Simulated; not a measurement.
For cubic perovskite CsPbBr3 (cubic high-temperature phase), PBEsol (PAW) gives:

| Property | Value |
|---|---|
| equilibrium lattice constant a | 5.872 Å |
| bulk modulus | 21.5 GPa |
| cohesive energy | 3.06 eV/atom |
| band gap at the measured cell | 1.43 eV |
| elastic constant C11 | 52.0 GPa |
| elastic constant C44 | 3.93 GPa |
| Voigt–Reuss–Hill shear modulus | 8.68 GPa |

### Question
What does PBE0 (PAW) give for the same quantities?

### Answer

- lattice constant a: 5.970 Å (rises by 1.7 %)
- bulk modulus: 19.9 GPa (shrinks by 7.4 %)
- cohesive energy: 2.82 eV/atom (shrinks by 0.24 eV/atom)
- band gap at the measured cell: 2.74 eV (grows by 1.31 eV)
- elastic constant C11: 46.4 GPa (falls by 11 %)
- elastic constant C44: 4.52 GPa (grows by 15 %)
- Voigt–Reuss–Hill shear modulus: 8.60 GPa (falls by 0.9 %)

Changes are worked out from the printed values.

Unless a cell is named, each level is at its own relaxed cell (PBEsol 40.50, PBE0 42.56 Å³/atom).

Levels without +SOC leave out spin–orbit coupling, which shifts energies and cells of such heavy elements.

Levels without +SOC have no spin–orbit coupling; where heavier elements are present it shifts gaps, mostly down, and can invert bands. Density-functional gaps are differences of (generalised) Kohn–Sham levels.

Caveats: the relaxation could not lower the start's symmetry, so the cell can be a saddle point above a distorted one (PBEsol, PBE0). The program's density-functional and Hartree–Fock values are scalar-relativistic unless marked +SOC, with PAW data made under PBE.
